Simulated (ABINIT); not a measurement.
# Worked example: self-consistent single point of the (001) slab of BiTeBr (cut from a parent of space group no. 156; 3 atoms in the cell) in ABINIT

Computed with PBE, PAW (JTH v2.0 PBE PAW) (plane waves; ABINIT).

Input:

```
# BiBrTe, JTH v2.0 PBE PAW
pp_dirpath "./"
pseudos "Bi.GGA_PBE-JTH.xml, Te.GGA_PBE-JTH.xml, Br.GGA_PBE-JTH.xml"
acell 4.3359189984 4.3359189984 19.5946000000 Angstrom
rprim
         1.0000000000   -0.0000000576    0.0000000000
        -0.4999999501    0.8660254326    0.0000000000
         0.0000000000    0.0000000000    1.0000000000
natom 3
ntypat 3
znucl 83 52 35
typat 1 2 3
xcart
         0.0000000000    0.0000000000    9.8601006930
         0.0000001441    2.5033440009   11.5945950904
         2.1679595713    1.2516718756    8.0000049096
      Angstrom
ecut 20
pawecutdg 40
pawxcdev 0
ixc 11
occopt 7
tsmear 0.2 eV
nband 19
kptopt 1
ngkpt 9 9 1
nshiftk 1
shiftk 0 0 0
nstep 60
toldfe 1.0e-09
diemac 20
prtwf 0
prtden 0
prtvol 1
enunit 2
```

Output (repeated stretches shortened):

```
 Symmetries : space group P3 m 1 (#156); Bravais hP (primitive hexag.)

 -outvars: echo values of preprocessed input variables --------
            acell      8.1936994414E+00  8.1936994414E+00  3.7028427683E+01 Bohr
           diemac      2.00000000E+01
             ecut      2.00000000E+01 Hartree
           enunit           2
              ixc          11
         kptrlatt        9    0    0      0    9    0      0    0    1
          kptrlen      7.37432950E+01
            natom           3
            nband          19
            ngfft          36      36     150
          ngfftdg          48      48     216
             nkpt          12
            nstep          60
             nsym           6
           ntypat           3
           occopt           7
        pawecutdg      4.00000000E+01 Hartree
         pawxcdev           0
            rprim      1.0000000000E+00 -5.7600000000E-08  0.0000000000E+00
                      -4.9999995010E-01  8.6602543260E-01  0.0000000000E+00
                       0.0000000000E+00  0.0000000000E+00  1.0000000000E+00
          spgroup         156
           toldfe      1.00000000E-09 Hartree
           tsmear      7.34986508E-03 Hartree
            typat      1  2  3
           useylm           1
             xred      0.0000000000E+00  0.0000000000E+00  5.0320500000E-01
                       3.3333333333E-01  6.6666666667E-01  5.9172400000E-01
                       6.6666666667E-01  3.3333333333E-01  4.0827600000E-01
            znucl       83.00000   52.00000   35.00000

== DATASET  1 ==================================================================

 Exchange-correlation functional for the present dataset will be:
  GGA: Perdew-Burke-Ernzerhof functional - ixc=11
 Citation for XC functional:
  J.P.Perdew, K.Burke, M.Ernzerhof, PRL 77, 3865 (1996)

 Real(R)+Recip(G) space primitive vectors, cartesian coordinates (Bohr,Bohr^-1):
 R(1)=  8.1936994 -0.0000005  0.0000000  G(1)=  0.1220450  0.0704627  0.0000000
 R(2)= -4.0968493  7.0959521  0.0000000  G(2)=  0.0000000  0.1409254  0.0000000
 R(3)=  0.0000000  0.0000000 37.0284277  G(3)=  0.0000000  0.0000000  0.0270063
 Unit cell volume ucvol=  2.1529104E+03 bohr^3
 Angles (23,13,12)=  9.00000000E+01  9.00000000E+01  1.20000000E+02 degrees

 Coarse grid specifications (used for wave-functions):

 getcut: wavevector=  0.0000  0.0000  0.0000  ngfft=  36  36 150
         ecut(hartree)=     20.000   => boxcut(ratio)=   2.01222

 Fine grid specifications (used for densities):

 getcut: wavevector=  0.0000  0.0000  0.0000  ngfft=  48  48 216
         ecut(hartree)=     40.000   => boxcut(ratio)=   2.04891

   4.70681867E+03                                ecore*ucvol(ha*bohr**3)

_setup2: Arith. and geom. avg. npw (full set) are    9195.963    9195.958

--- !BeginCycle
solver: {iscf: 17, nstep: 60, nline: 4, wfoptalg: 10, }
tolerances: {toldfe: 1.00E-09, }
...

     iter   Etot(hartree)      deltaE(h)  residm     nres2
 ETOT  1  -93.284318777075    -9.328E+01 8.928E-01 2.482E+00
 ETOT  2  -94.157612401766    -8.733E-01 2.824E-02 3.455E+00
 ETOT  3  -94.138792995284     1.882E-02 7.042E-03 1.149E+00
 ETOT  4  -94.130664784656     8.128E-03 3.291E-03 3.866E-02
 ETOT  5  -94.131499012972    -8.342E-04 4.919E-04 1.664E-02
 ETOT  6  -94.131473083681     2.593E-05 8.523E-04 3.453E-03
   [... 18 lines left out ...]
 ETOT 25  -94.131416446982    -4.778E-08 1.365E-05 5.011E-09
 ETOT 26  -94.131416473222    -2.624E-08 6.912E-06 1.081E-09
 ETOT 27  -94.131416477018    -3.796E-09 9.601E-06 3.605E-10
 ETOT 28  -94.131416477993    -9.748E-10 4.836E-06 1.670E-10
 ETOT 29  -94.131416478476    -4.828E-10 6.695E-06 8.285E-11

 At SCF step   29, etot is converged :
  for the second time, diff in etot=  4.828E-10 < toldfe=  1.000E-09

 Cartesian components of stress tensor (hartree/bohr^3)
  sigma(1 1)=  9.32303129E-07  sigma(3 2)=  0.00000000E+00
  sigma(2 2)=  9.32303093E-07  sigma(3 1)=  0.00000000E+00
  sigma(3 3)=  2.36623486E-06  sigma(2 1)= -1.98778628E-14

 ----iterations are completed or convergence reached----

 reduced coordinates (array xred) for    3 atoms
       0.000000000000      0.000000000000      0.503205000000
       0.333333333333      0.666666666667      0.591724000000
       0.666666666667      0.333333333333      0.408276000000
 cartesian forces (eV/Angstrom) at end:
    1     -0.00000000000000    -0.00000000000000    -0.24016181449094
    2      0.00000000000000     0.00000000000000     0.11197752295005
    3     -0.00000000000000    -0.00000000000000     0.12818429154089
 frms,max,avg= 9.8120037E-02 2.4016181E-01   0.000E+00  0.000E+00 -7.869E-04 e/A
 length scales=  8.193699441352  8.193699441352 37.028427683441 bohr
              =  4.335918998400  4.335918998400 19.594600000000 angstroms
 Fermi (or HOMO) energy (hartree) =  -0.14143   Average Vxc (hartree)=  -0.12456
 Eigenvalues (hartree) for nkpt=  12  k points:
 kpt#   1, nband= 19, wtk=  0.01235, kpt=  0.0000  0.0000  0.0000 (reduced coord)
  -0.99259   -0.99259   -0.99242   -0.99210   -0.99210   -0.68238   -0.59687   -0.46346
  -0.23038   -0.22250   -0.22250   -0.18490   -0.18168   -0.18168   -0.11259   -0.07651
  -0.07651    0.02638    0.04591
      occupation numbers for kpt#   1
   2.00000    2.00000    2.00000    2.00000    2.00000    2.00000    2.00000    2.00000
   2.00000    2.00000    2.00000    2.00000    2.00000    2.00000    0.00000    0.00000
   0.00000    0.00000    0.00000
 prteigrs : prtvol=0 or 1, do not print more k-points.

 Fermi (or HOMO) energy (eV) =  -3.84841   Average Vxc (eV)=  -3.38940
 Eigenvalues (   eV  ) for nkpt=  12  k points:
 kpt#   1, nband= 19, wtk=  0.01235, kpt=  0.0000  0.0000  0.0000 (reduced coord)
 -27.00969  -27.00969  -27.00513  -26.99653  -26.99653  -18.56854  -16.24163  -12.61148
  -6.26902   -6.05445   -6.05445   -5.03132   -4.94384   -4.94384   -3.06369   -2.08198
  -2.08198    0.71785    1.24937
 prteigrs : prtvol=0 or 1, do not print more k-points.

--- !EnergyTerms
comment             : Components of total free energy in Hartree
kinetic             :  1.18281407761001E+01
hartree             :  1.72618216466200E+02
xc                  : -1.27080858021300E+01
Ewald energy        :  8.81907178121590E+01
psp_core            :  2.18625847294371E+00
local_psp           : -3.77505763315198E+02
spherical_terms     :  2.12591010296642E+01
internal            : -9.41314145602617E+01
'-kT*entropy'       : -2.17844823202153E-11
total_energy        : -9.41314145602835E+01
total_energy_eV     : -2.56144605488467E+03
...

-Cartesian components of stress tensor (GPa)         [Pressure= -4.1492E-02 GPa]
- sigma(1 1)=  2.74293004E-02  sigma(3 2)=  0.00000000E+00
- sigma(2 2)=  2.74292994E-02  sigma(3 1)=  0.00000000E+00
- sigma(3 3)=  6.96170214E-02  sigma(2 1)= -5.84826815E-10

 Calculation completed.
```

The run converged in 29 iterations.

The starting cell comes from a database of computed structures (which also holds hypothetical and non-ambient phases and stackings), without a prior relaxation at this level. The slab is cut from that crystal, and its faces are unrelaxed. Its lattice was rescaled in the plane by a random factor within 2.5 % of one. Spin polarisation is off, though cut faces can carry moments; a gap of a slab can lie between surface states. The two faces of this cut differ, and no dipole correction was used.

Cost on one core of a shared machine: roughly 2 min.
